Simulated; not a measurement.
N_O in ferroelectric LiNbO3 (start: the O site; 120-site cell, 2×2×2 Γ-centred sampling). These are PBE, PAW (plane waves to 420 eV) values and carry that method's errors. Total energies of the localised charge states, counted from that of charge +1, and their image corrections (point charge with alignment); the host's valence-band maximum lies at 6.930 eV on the cells' energy zero and its gap is 3.53 eV.

| charge | moment (μB) | E − E(first) (eV) | correction (eV) |
|---|---|---|---|
| +1 | 2.0 | 0.000 | 0.031 |
| 0 | 1.0 | 8.003 | 0.000 |
| −1 | not spin-polarised | 15.832 | 0.026 |

Derive the transition levels above the valence-band maximum and say which of them are thermodynamic.

A level is the Fermi energy at which two charges have equal formation energy: ε(q/q′) = [E(q′) + corr(q′) − E(q) − corr(q)] / (q − q′) − E_VBM.
ε(+1/0) = [(8.003 + 0.000) − (0.000 + 0.031)] / 1 − 6.930 = 1.04 eV
ε(0/−1) = [(15.832 + 0.026) − (8.003 + 0.000)] / 1 − 6.930 = 0.93 eV
Charge 0 lies above the lower envelope where its neighbours cross, so the level that counts is ε(+1/−1) = [(15.832 + 0.026) − (0.000 + 0.031)] / 2 − 6.930 = 0.98 eV.
Thermodynamic levels at least 0.1 eV inside the gap: (+1/−1) at 0.98 eV. They hold to tenths of an eV in this cell, so the order of the close levels (+1/0) and (0/−1), and with it whether charge 0 is really skipped, isn't settled. Only the charges listed were compared. Flagged in the runs: a host whose relaxation on this sampling wasn't shown to rest, a strain field that reaches the edge of the cell.
